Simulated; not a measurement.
Consider this model of liquid or glassy (it is in mid-quench) In$_{18}$Ga$_{18}$Zn$_{18}$O$_{72}$H$_{4}$. The frame is taken from the quench, at a set temperature of 1667 K (mean kinetic temperature of the ramp that ends there 1794 K), run with the CHGNet potential and a short-range wall. O atoms were pushed apart under 1.9 Å during the dynamics, to hinder bonds among them. The volume is set by the preparation, not predicted. It is a model cell: composition and starting density were chosen by hand, and all elements were melted together. Formal charges leave 4 electrons over. Levels lie close to the Fermi energy in this frame, and no moments were tried. The stretch lasted under a few ps.

```
Ga9In9Zn9H2O36
1.0
   11.88079     0.00000     0.00000
    0.00000    11.88079     0.00000
    0.00000     0.00000    11.88079
In Ga Zn O H
18 18 18 72 4
Cartesian
  0.92760   5.55101   5.53708
  7.71598   5.90507   4.29910
  7.55245   2.28704  10.05851
  2.06763   8.11257  11.62605
  3.39062   7.76393   8.79106
  7.97718   9.87011   1.11394
  8.01119   5.94692   0.75236
  4.94107   4.40067   0.49728
 11.52161   2.23675   9.69194
  6.77642  11.43958   9.88794
  9.89021   2.64432   4.10202
  5.41744  10.77789   7.15244
  6.24097   7.11831   6.90601
  1.47051   4.25880   0.26573
  9.39435   3.80028   7.67795
 10.38610   8.11378   2.90693
  6.30624   7.87337  10.80316
  3.23939  11.84857   4.72227
 10.77851   6.88772  11.69873
 11.63353   0.22830   5.85192
  4.40392  10.13175   1.92487
  2.92591   5.44220   2.80558
  3.60816   4.45553   7.27955
  4.35887   3.27737   4.54048
  5.88659   1.90026   7.46344
  9.95805   9.28598   6.47030
 10.79107  11.48679   8.71247
  5.34034   7.35973   2.48935
  0.63315  10.20187   2.29652
 10.31470   3.47058   1.11663
 10.50555   0.69107   0.29324
  1.22626   2.51554   6.86249
  7.75985   1.13773   0.79381
  8.70534   0.76609   6.86672
  9.84711   6.83836   6.64222
  8.48611   6.34082   9.30607
  1.86909   0.06480   0.82612
  0.83982   4.84183   8.69389
  6.79030   0.37630   4.29207
 11.78126   8.93263   8.62900
  5.62660   4.79569   9.82711
  5.13399   1.13394   2.71337
  2.89267   2.03766   9.66621
  7.38136   3.34255   4.85854
  1.15721   8.13230   3.77493
  9.50116  11.70921   3.02269
  8.07264   9.62661   5.15397
  1.45989   8.93826   6.55943
  4.46416   1.26585  11.66414
  4.17857   9.07520   5.00091
  1.77278  11.21886   7.71565
 11.30443   5.58718   2.77412
  3.21463  10.89839  10.36311
  1.13372   2.45492   3.71782
  8.50578   7.95464   6.58892
  3.34285  11.01726   6.89916
  9.45003   2.62539   9.52918
  4.51724   0.09361   1.25733
  2.65032   0.93817  11.09005
 11.71169   9.41029   3.81903
 11.16598   7.92388  10.16549
  8.93436   9.94737   3.02151
  2.77820   3.01445   8.08697
  0.36492   8.33733   1.36374
  7.13997   7.48719   8.93195
  9.13460   8.18071   0.97641
  6.09312   6.16817  11.83801
  4.96663   5.29828   8.09566
 11.75805   3.49201   7.83312
  4.87087  10.84337   9.32167
  8.62893   1.33862   5.14729
 11.14563   3.65621   2.69111
  5.70040   6.13862   5.01830
  9.94837   6.24516   3.74025
  7.53065   4.75096   9.03918
  4.94841   3.05381   6.49322
  8.59448   5.39795   6.10847
 10.79291   4.35017   5.28816
  2.63515   8.32035   5.00220
  9.47445   1.38095   1.76111
  7.35171   9.65549  11.05790
  2.23846   5.87872   7.42006
  8.44770   4.11036   3.43419
  2.31434  11.06966   2.64178
  8.61838   0.58695  11.07438
  3.55451   5.02864   4.73860
  6.30976   2.24985   0.34671
  0.93642   3.83846  10.14876
  0.01985  11.49433   1.19555
 11.81769  10.36465   6.64058
  1.13058   1.10500   8.25355
  5.86360   1.49713   9.27675
 10.46538   0.74964   7.20171
 11.27620  11.88003  10.30606
  1.50616   0.99498   5.73160
  2.62015  10.19363   0.05276
  9.45023  11.01991   5.65630
  1.21909   6.23737   3.45193
 10.11106   9.58642   8.38449
  5.91390   8.57269   0.99778
  7.59269   2.52524   7.60827
  2.92160   5.84396   0.90271
  3.79855   8.34489   2.58393
  7.14696   6.83162   2.64794
  8.84931   3.95781   0.39330
 11.39157   0.87040   3.94613
  4.92327  10.60002   3.88518
  8.86854   6.80691  11.06398
  1.66307   6.69775  10.22282
  4.20943   3.52704  10.80654
 11.58784   5.61365   0.54399
  4.75960   5.06269   2.56075
  7.69317  11.38202   7.97399
  3.27709   1.83107   3.76992
  5.93401   2.61187   3.49439
  6.24943   9.30377   5.77298
 11.34208   7.84807   6.38078
  4.66681   8.36725   7.26640
  1.82402   3.94000   2.33826
 10.10574   5.93015   8.34877
  4.21149   8.09925  10.71828
  1.39278   3.50877   5.28836
  6.91337   0.15864   2.08795
  1.82472   9.57386   8.64896
  5.81062   0.53424   5.87831
 10.99003   2.54369  11.70148
  2.37855   6.12648  10.74441
  9.81307   4.57104   5.47741
  4.54021   5.45978   4.68405
 10.35527   8.21956   9.85669
```

Calculation: PBE, scalar-relativistic without spin-orbit coupling (plane waves to 420 eV, PAW). Sampling: the zone centre alone; Fermi-Dirac width 0.1 eV; no spin polarisation. One k-point is coarse where levels lie close to the Fermi energy, as here: forces can move by some tenths of an eV/Å on a denser mesh.

**Question.** What static pressure (without the ions' kinetic part) does the frame have on this sampling and cutoff?

**Answer.** 30.0 kbar

**Question.** Which atoms bear the largest forces, and how large is the r.m.s. force component?

**Answer.** Ga35 (5.25 eV/Å along [0.17, -0.97, 0.17]), Ga19 (5.14 eV/Å along [-0.55, 0.77, -0.32]), O79 (4.43 eV/Å along [-0.91, -0.15, 0.39]), Ga26 (4.15 eV/Å along [0.54, 0.76, 0.36]), In8 (4.02 eV/Å along [0.03, 0.37, 0.93]), O126 (3.97 eV/Å along [0.56, -0.82, -0.11]), O61 (3.84 eV/Å along [0.82, -0.33, 0.46]), O105 (3.79 eV/Å along [-0.81, 0.57, -0.12]). The r.m.s. component is 1.32 eV/Å.
